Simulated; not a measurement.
Start of a relaxation of Ti(Si,Ge)2 alloy cell Ti4Ge7Si (TiSi2 (C54) type start), prepared with a machine-learned potential:

```yaml
crystal:
  lattice:
    - [-5.03222, 4.30785, -4.42917]
    - [5.03222, 4.30785, 4.42917]
    - [5.02788, 4.30785, -4.42422]
  atoms:
    - { symbol: Ti, position: [0.74829, 0.99829, 0.25000] }
    - { symbol: Ti, position: [0.99809, 0.49984, 0.49926] }
    - { symbol: Ti, position: [0.24988, 0.99988, 0.75000] }
    - { symbol: Ti, position: [0.49910, 0.49735, 0.00074] }
    - { symbol: Ti, position: [0.87231, 0.49805, 0.12617] }
    - { symbol: Ti, position: [0.12422, 0.99848, 0.37383] }
    - { symbol: Ti, position: [0.37654, 0.50076, 0.62305] }
    - { symbol: Ti, position: [0.62381, 0.99958, 0.87695] }
    - { symbol: Ge, position: [0.08194, 0.33194, 0.25000] }
    - { symbol: Ge, position: [0.34083, 0.84034, 0.48834] }
    - { symbol: Ge, position: [0.58699, 0.33699, 0.75000] }
    - { symbol: Ge, position: [0.82869, 0.82918, 0.01166] }
    - { symbol: Ge, position: [0.41637, 0.66638, 0.25000] }
    - { symbol: Ge, position: [0.66754, 0.16682, 0.50218] }
    - { symbol: Ge, position: [0.91996, 0.66997, 0.75000] }
    - { symbol: Ge, position: [0.16900, 0.16972, 0.99782] }
    - { symbol: Si, position: [0.79184, 0.66760, 0.37841] }
    - { symbol: Ge, position: [0.03972, 0.16495, 0.62734] }
    - { symbol: Ge, position: [0.29229, 0.66706, 0.87266] }
    - { symbol: Si, position: [0.54601, 0.17025, 0.12159] }
    - { symbol: Ge, position: [0.46268, 0.33226, 0.37255] }
    - { symbol: Ge, position: [0.70972, 0.82772, 0.62165] }
    - { symbol: Ge, position: [0.94937, 0.33137, 0.87835] }
    - { symbol: Ge, position: [0.20482, 0.83523, 0.12744] }
```

Computed with PBE (plane waves to 420 eV, PAW). Spin–orbit coupling is left out; the runs are not spin-polarised. Its k-point mesh 5×5×5, Fermi–Dirac width 0.05 eV.

Held fixed: nothing of the cell; free forces relaxed under 0.03 eV/Å.

Question: What does it relax into, and how much energy is released?

Answer: The energy falls by 0.043 eV, and the end has space group C2, which the start had and the run cannot lower.

```yaml
crystal:
  lattice:
    - [-5.03732, 4.31029, -4.39723]
    - [5.03732, 4.31029, 4.39723]
    - [5.03572, 4.31029, -4.39542]
  atoms:
    - { symbol: Ti, position: [0.74786, 0.99786, 0.25000] }
    - { symbol: Ti, position: [0.99813, 0.50145, 0.49924] }
    - { symbol: Ti, position: [0.25097, 0.00097, 0.75000] }
    - { symbol: Ti, position: [0.50069, 0.49737, 0.00076] }
    - { symbol: Ti, position: [0.87213, 0.49804, 0.12682] }
    - { symbol: Ti, position: [0.12485, 0.99894, 0.37318] }
    - { symbol: Ti, position: [0.37768, 0.50159, 0.62303] }
    - { symbol: Ti, position: [0.62463, 0.00071, 0.87697] }
    - { symbol: Ge, position: [0.08149, 0.33149, 0.25000] }
    - { symbol: Ge, position: [0.33689, 0.83700, 0.49252] }
    - { symbol: Ge, position: [0.58487, 0.33487, 0.75000] }
    - { symbol: Ge, position: [0.82951, 0.82940, 0.00748] }
    - { symbol: Ge, position: [0.41608, 0.66608, 0.25000] }
    - { symbol: Ge, position: [0.66864, 0.16700, 0.50164] }
    - { symbol: Ge, position: [0.92129, 0.67129, 0.75000] }
    - { symbol: Ge, position: [0.16863, 0.17027, 0.99836] }
    - { symbol: Si, position: [0.79085, 0.66618, 0.37650] }
    - { symbol: Ge, position: [0.04234, 0.16781, 0.62652] }
    - { symbol: Ge, position: [0.29433, 0.66886, 0.87348] }
    - { symbol: Si, position: [0.54268, 0.16735, 0.12350] }
    - { symbol: Ge, position: [0.45943, 0.33103, 0.37418] }
    - { symbol: Ge, position: [0.70782, 0.82907, 0.62392] }
    - { symbol: Ge, position: [0.95299, 0.33174, 0.87608] }
    - { symbol: Ge, position: [0.20521, 0.83361, 0.12582] }
```
